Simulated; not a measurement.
Antifluorite Be2C was calculated with r²SCANh (PAW).

Run with plane-wave cutoff 520 eV, 10×10×10 k mesh, Fermi–Dirac smearing 0.01 eV, scalar-relativistic PAW data made under PBE.

Cell (relaxed at this level):

```cif
data_CBe2
_chemical_formula_sum 'Be2 C1'
_space_group_name_H-M_alt 'P 1'
_space_group_IT_number 1
_cell_length_a 3.05061
_cell_length_b 3.05061
_cell_length_c 3.05061
_cell_angle_alpha 60.000
_cell_angle_beta 60.000
_cell_angle_gamma 60.000
loop_
_space_group_symop_operation_xyz
  'x, y, z'
loop_
_atom_site_label
_atom_site_type_symbol
_atom_site_fract_x
_atom_site_fract_y
_atom_site_fract_z
_atom_site_occupancy
Be1 Be 0.25000 0.25000 0.25000 1
Be2 Be 0.75000 0.75000 0.75000 1
C1 C 0.00000 0.00000 0.00000 1
```

Question: Estimate the bulk modulus, band gap, smallest direct gap on the k points sampled and pressure derivative B′ of the bulk modulus that the calculation returns.

Answer: 
bulk modulus: 210 GPa
band gap: 2.04 eV (on the SCF k mesh) (indirect)
smallest direct gap on the k points sampled: 5.24 eV
pressure derivative B′ of the bulk modulus: 3.5

The computed numbers hold no vibrational or temperature effects.
